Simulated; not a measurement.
Consider a 12-atom supercell of Pd in the fcc (Cu type) structure (space group Fm-3m, No. 225) at its relaxed geometry.

```
Pd
1.0
    0.00000     3.94259     3.94259
    3.94259    -3.94259     3.94259
    3.94259     3.94259     0.00000
Pd
12
Direct
  0.00000   0.00000   0.00000
  0.00000   0.00000   0.50000
  0.16667   0.33333   0.16667
  0.16667   0.33333   0.66667
  0.33333   0.66667   0.33333
  0.33333   0.66667   0.83333
  0.50000   0.00000   0.00000
  0.50000   0.00000   0.50000
  0.66667   0.33333   0.16667
  0.66667   0.33333   0.66667
  0.83333   0.66667   0.33333
  0.83333   0.66667   0.83333
```

Level of theory: PBE, PAW, cutoff 420 eV, no SOC, earlier PAW set.

One neutral defect a cell, atoms relaxed at fixed cell.

One change was made to it. Results:

| quantity | base | after |
|---|---|---|
| pressure | 0.1 GPa | -2.9 GPa |
| largest displacement of a host atom from its site in the perfect cell | – | 0.04 Å |

Name the change that was made.
A) Se on a Pd site (arrangement B)
B) Se on a Pd site (arrangement A)
C) Ni on a Pd site

C, Ni on a Pd site. For comparison, the pressure in the other runs: Se on a Pd site (arrangement A) gives 2.8 GPa; Se on a Pd site (arrangement B) gives 2.8 GPa.

Other magnetic orders, which the real material may have, were not ruled out. In so small a cell the defect repeats every few ångströms: this is an ordered compound, not a dilute defect. Spin-polarised in the final run: Ni on a Pd site; the other runs are not.
